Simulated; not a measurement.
The reference is CsSnBr3 in the cubic perovskite structure (space group Pm-3m, No. 221; a = 5.764 Å). Axes: x, y, z lie along the cube axes.

All numbers come from an electronic-structure code, PBEsol, PAW, cutoff 420 eV, no spin-orbit coupling.

It is then changed as follows: uniaxial strain ε_xx = +1.49 %, all other strain components held at zero, atoms relaxed at fixed cell.

Task: Predict the stress tensor and what it implies for the stiffness.

Result: Stress of the strained cell less that of the base (GPa, compression positive):
```
  -0.72    0.00    0.00
   0.00   -0.10    0.00
   0.00    0.00   -0.10
```

Then −Δσ_ii/ε with ε = 0.0149 gives secant stiffness values (nonlinear terms included at this strain): C11 ≈ 48 GPa.

No phonon test of stability was made. Many cubic perovskites are stable only at high temperature; tilts and polar distortions were not tested.
